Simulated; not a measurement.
# Input and output of a self-consistent single point for LiBr (Fm-3m, 2 atoms in the cell) (unnamed code)

Method: PBEsol, default PAW files made with PBE (plane waves; the unnamed code).

Input:

Unnamed-code input:
```yaml
# LiBr
crystal:
  lattice:
    - [0.00000000, 2.74175000, 2.74175000]
    - [2.74175000, 0.00000000, 2.74175000]
    - [2.74175000, 2.74175000, 0.00000000]
  atoms:
    - { symbol: Li, position: [0.00000000, 0.00000000, 0.00000000] }
    - { symbol: Br, position: [0.50000000, 0.50000000, 0.50000000] }
basis:
  ecutwfc: 30.9 Ry
kpoints:
  mp_grid: { grid: [8, 8, 8] }
hamiltonian:
  xc: pbesol
  pseudopotentials: { kind: paw }
scf:
  occupations: { method: fermi_dirac, width: 0.0015 Ry }
output:
  forces: true
  eigenvalues: true
  stress: true
```

The program printed (abridged):

```
WARN dft: RAYON_NUM_THREADS=1 ignored (pool sized by the plan → 1); use --threads N
Pseudopotentials: kind: paw
Pseudopotential: Li, paw, valence charge 3
Pseudopotential: Br, paw, valence charge 7
Crystal: 2 atoms, lattice volume = 41.221 Å³
Basis set: ecut = 420.4159175005146 eV, 869 PW (Γ), exchange–correlation on 54×54×54 points (8 copies of the dense FFT grid, shifted against one another)
Bands: 9, of which v1, the nominal top of the filled ones, is band 5 counted from 1 (4 counted from 0)
Symmetry: 48 space group operations
Space group: Fm-3m (ITA 225), of the structure as read, at distance tolerance 3.5e-5 Å
k-points: 29 of 512
PAW frozen core: Br, regenerated for the run's functional, and the local potential with it
Initial density: superposition of atomic densities (neutral atoms: chi_scale 0, normalization atom), corrected by the library's trained network
Initial wavefunctions: pseudopotential atomic-orbital guess
Eigensolver: davidson
Functional: x = pbesol(κ = 0.804, μ = 0.12345679012345678), c = pbesol(β = 0.046)
SCF iter   1: F=—  HF=-2942.582764 eV  |F-HF|=—  |Δ(HF+E_count)|=         —  Δρ=2.16e-3  dr2=2.55e-3  ethr=1.77e-3  ⟨swp⟩=7.3  Hψ=1974  notcnv=0
all-band conjugate gradients solve this SCF's bands
preconditioner: auto → none
SCF iter   2: F=—  HF=-2942.581788 eV  |F-HF|=—  |Δ(HF+E_count)|=   9.76e-4  Δρ=8.63e-4  dr2=2.23e-4  ethr=2.55e-5  ⟨swp⟩=2.4  Hψ=729  notcnv=0
SCF iter   3: F=—  HF=-2942.581750 eV  |F-HF|=—  |Δ(HF+E_count)|=   3.87e-5  Δρ=1.97e-4  dr2=1.11e-5  ethr=2.23e-6  ⟨swp⟩=2.0  Hψ=341  notcnv=0
SCF iter   4: F=—  HF=-2942.581753 eV  |F-HF|=—  |Δ(HF+E_count)|=   3.70e-6  Δρ=2.86e-5  dr2=1.96e-7  ethr=1.11e-7  ⟨swp⟩=2.2  Hψ=413  notcnv=0
iter 5 did not close the SCF: its close was put off for the readings that it lacked (scf_convergence_deferred on its scf_iter line)
SCF iter   5: F=-2942.581753 eV  HF=-2942.581753 eV  |F-HF|=1.71e-10  |Δ(HF+E_count)|=   1.66e-7  Δρ=1.32e-6  dr2=3.89e-10  ethr=1.96e-9  ⟨swp⟩=2.7  Hψ=433  notcnv=0
SCF iter   6: F=-2942.581753 eV  HF=-2942.581753 eV  |F-HF|=8.64e-12  |Δ(HF+E_count)|=  3.02e-10  Δρ=2.03e-7  dr2=1.63e-11  ethr=3.89e-12  ⟨swp⟩=1.7  Hψ=796  notcnv=0
SCF 1 converged in 6 iterations: F = -2942.581753 eV  dr2 = 1.63e-11
SCF converged after 6 iterations
Free energy (F): -2942.581753 eV
Harris-Foulkes:  -2942.581753 eV  (|F-HF|=8.64e-12)
Internal energy: -2942.581753 eV  (E = F + TS)
E sigma→0 (E₀):  -2942.581753 eV
Fermi energy:    4.472227 eV
--- Per-component energies (eV) ---
  E_band       = -101.101882
  E_kinetic    = 155.486932
  E_local      = -310.079485  (includes V_loc(G=0)·N_el)
  E_nonlocal   = 37.442212
  E_hartree    = 78.937157
  E_xc         = -272.790083
  E_vxc        = -118.441878  (∫ρ·V_xc dr)
  E_paw        = -2222.421496  (= ΣΔE_a)
  E_vpaw       = -23.383945  (= ΣTr[D̂ρ^β])
  E_aug_tail   = 0.000010  (compensation charges beyond the density's cutoff)
  E_ewald      = -409.249271
  E_core_change = 0.092270  (= ΣΔE_core)
  E_smearing   = -0.000000  (= −TS)
  E_closure    = 0.000000  (closes the sum)
  Σ components = -2942.581753   (vs F -2942.581753, Δ=0.00e0)
--- Forces (eV/Å), atoms counted from 1 ---
  atom   1  Li    -0.00000000     0.00000000     0.00000000
  atom   2  Br     0.00000000    -0.00000000     0.00000000
  max |Σ_I F_I| component: 2.97e-30 eV/Å
--- Stress (GPa, compression-positive) ---
       -1.054406      -0.000000      -0.000000
       -0.000000      -1.054406       0.000000
       -0.000000       0.000000      -1.054406
  P = ⅓ Tr σ = -1.0544 GPa (-10.544 kbar)
  The stress holds the Pulay correction. Without it, at fixed plane waves, as pw.x and ABINIT print it: P = -1.0671 GPa
--- Band table (eV; the first three rows and the last of 29) ---
  k-point 0: bands = ["-41.6459", "-11.4505", "2.0420", "2.0420", "2.0420", "6.8489", "12.4520", "12.4520", "12.4520"]
  k-point 1: bands = ["-41.6458", "-11.3852", "1.4339", "1.9981", "1.9981", "7.3884", "11.6932", "12.2939", "12.2939"]
  k-point 2: bands = ["-41.6453", "-11.2198", "0.3113", "1.8985", "1.8985", "7.8807", "11.1774", "11.1774", "11.6884"]
  k-point 28: bands = ["-41.6444", "-10.7705", "-0.1709", "-0.1709", "0.8660", "10.0237", "10.5429", "11.3827", "11.3827"]
```

The run converged in 6 iterations.

The starting cell has typed, rounded lattice constants, without a prior relaxation at this level. Its lattice was rescaled by up to half a per cent. The unnamed code's pressure includes its estimate of the finite-basis (Pulay) stress.
